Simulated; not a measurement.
The parent structure is MgSe in the rock salt structure (space group Fm-3m, No. 225; a = 5.472 Å). Axes: x, y, z lie along the cube axes.

Method: plane-wave PAW DFT at the r2SCAN level (unnamed code 500 eV), scalar-relativistic without spin-orbit coupling.

Modification: the cell is scaled by 0.9800 in all directions, atoms relaxed at fixed cell.

Problem. Predict the stress tensor and what it implies for the stiffness.

Solution. Stress of the strained cell less that of the base (GPa, compression positive):
```
   4.54    0.00    0.00
   0.00    4.54    0.00
   0.00    0.00    4.54
```

Then B = −ΔP/(ΔV/V₀) with ΔV/V₀ = -0.0588 gives secant stiffness values (nonlinear terms included at this strain): B ≈ 77 GPa.

As a check, the harmonic strain energy −½ V₀ Δσ:ε is 17 meV/atom; the computed energy rise is 16 meV/atom.

Whether these cells are dynamically stable was not tested.
